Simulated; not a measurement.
System: 1T (CdI2-type) VI₂. Method: HSE06-D3(BJ) (PAW).

Settings: plane-wave cutoff 460 eV, 6×6×4 k mesh (along the axes of the cell as run), Fermi–Dirac smearing 0.01 eV, spin-polarised with ferromagnetic order (3 μB per cell; real VI₂ orders antiferromagnetically at low temperature), scalar-relativistic PAW data made under PBE.

Cell (relaxed at this level):

```cif
data_I2V
_chemical_formula_sum 'V1 I2'
_space_group_name_H-M_alt 'P-3m1'
_space_group_IT_number 164
_space_group_name_Hall '-P 3 2"'
_cell_length_a 4.02520
_cell_length_b 4.02520
_cell_length_c 6.47245
_cell_angle_alpha 90.000
_cell_angle_beta 90.000
_cell_angle_gamma 120.000
loop_
_atom_site_label
_atom_site_type_symbol
_atom_site_symmetry_multiplicity
_atom_site_Wyckoff_symbol
_atom_site_fract_x
_atom_site_fract_y
_atom_site_fract_z
_atom_site_occupancy
V1 V 1 a 0.00000 0.00000 0.00000 1
I1 I 2 d 0.33333 0.66667 0.24620 1
```

### Question
What does this level give for the band gap, smallest direct gap on the k points sampled and direct gap at Γ?

### Answer

- band gap: 3.30 eV
- smallest direct gap on the k points sampled: 3.51 eV
- direct gap at Γ: 4.37 eV

Note: the magnetic order was assumed, not searched for or taken from measurement; the relaxation could not lower the start's symmetry, so the cell can be a saddle point above a distorted one.

Spin–orbit coupling is not included; with these elements it can move the gap by several tenths of an eV or more.

Computed values are for the static lattice.

Cost on a shared machine: around 100 core-minutes (rough).
